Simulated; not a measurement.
We consider KNbO3 (R3m, No. 160, 5 atoms in the cell; start mp-7375; a measured phase of this formula has another space group), described by PBE0 (PAW).

Numerical settings: plane-wave cutoff 460 eV, 6×6×6 k mesh, Fermi–Dirac smearing 0.01 eV, no spin polarisation, scalar-relativistic PAW data made under PBE.

Cell (relaxed with PBEsol):

```
CELL_PARAMETERS angstrom
      2.82925     1.63347     2.31679
     -2.82925     1.63347     2.31679
      0.00000    -3.26693     2.31679
ATOMIC_POSITIONS crystal
  K  0.98582 0.98582 0.98582
  Nb 0.49649 0.49649 0.49649
  O  0.96937 0.47089 0.47089
  O  0.47089 0.96937 0.47089
  O  0.47089 0.47089 0.96937
```

### Question
Give the computed band gap and smallest direct gap on the k points sampled.

### Answer

- band gap: 4.30 eV (on the SCF k mesh)
- smallest direct gap on the k points sampled: 5.25 eV

Note: cell and atoms aren't relaxed at this level (largest force component 0.36 eV/Å, pressure -0.8 GPa).

Spin–orbit coupling is not included.

It cost around 3 core-minutes (rough) of CPU time.

A start named mp-… is a Materials Project structure, which need not be a measured phase.
